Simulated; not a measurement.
Defect: K vacancy in K2GeF6 (P6_3mc), charge state -1. Calculation: PBE, PAW (plane waves to 420 eV).

Cell of 72 host sites held at the relaxed PBE lattice; the Γ point alone; Fermi-Dirac width 0.01 eV, spin-restricted; finite-size errors left in. No zero-point or tunnelling terms. The charge state is imposed; whether it is stable for some Fermi level was not computed. Forms of the defect that were not tried may lie lower.

Barriers: single points on a 2×2×2 k-point mesh shifted by half a step along c at the bands' geometries.

A. one K atom jumps into the vacancy from a nearby K site; the atom moves 3.44 Å along (-0.29, 0.29, 0.19) of the unit cell; the moving atom starts with neighbours 2 F at 2.79, 2 F at 2.87, 2 F at 2.96, 2 F at 3.02, F at 3.04, 2 F at 3.13, F at 3.16; 2 Ge at 3.56 Å and ends with 2 F at 2.74, 2 F at 2.83, F at 2.96, 2 F at 3.03, 2 F at 3.22, F at 3.29, 2 F at 3.41 Å; the start lies 0.094 eV above the lowest site run; saddle order not checked, on a symmetry element.
B. one K atom jumps into the vacancy from a nearby K site; the atom moves 3.99 Å along (0.31, -0.31, -0.25) of the unit cell; the moving atom starts with neighbours 2 F at 2.79, 3 F at 2.88, 2 F at 2.99, 2 F at 3.01, 2 F at 3.03, F at 3.15; 2 Ge at 3.51 Å and ends with F at 2.79, 2 F at 2.87, 2 F at 3.02, 2 F at 3.04, 2 F at 3.06, 2 F at 3.07, F at 3.17 Å; the start lies 0.094 eV above the lowest site run; saddle order not checked, on a symmetry element (a mirror plane, to within about 0.01 Å).

A band can be held on a symmetry element, so unchecked saddle points there may be too high.

Problem. Rank these by forward barrier (lowest first), as PBE, PAW gives it.

Solution. A (0.27 eV), B (0.59 eV)
